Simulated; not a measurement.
Results of r²SCAN (PAW) for fluorite AuAl₂.

Numerical settings: plane-wave cutoff 600 eV, 18×18×18 k mesh, Fermi–Dirac smearing of the program's default width, scalar-relativistic PAW data made under PBE.

Computed at the level's own relaxed cell.

```
Al2Au
1.0
    0.00000     3.00506     3.00506
    3.00506     0.00000     3.00506
    3.00506     3.00506     0.00000
Al Au
2 1
Direct
  0.25000   0.25000   0.25000
  0.75000   0.75000   0.75000
  0.00000   0.00000   0.00000
```

Question: Give the elastic tensor (Voigt notation, GPa, ions relaxed, in the Cartesian axes of the cell as printed).

Answer: 
```
  160.2    97.4    97.4     0.0     0.0     0.0
   97.4   160.2    97.4     0.0     0.0     0.0
   97.4    97.4   160.2     0.0     0.0     0.0
    0.0     0.0     0.0    56.4     0.0     0.0
    0.0     0.0     0.0     0.0    56.4     0.0
    0.0     0.0     0.0     0.0     0.0    56.4
```

Spin–orbit coupling is not included; it can shift volumes and moduli of such heavy elements.

The computed numbers hold no vibrational or temperature effects.
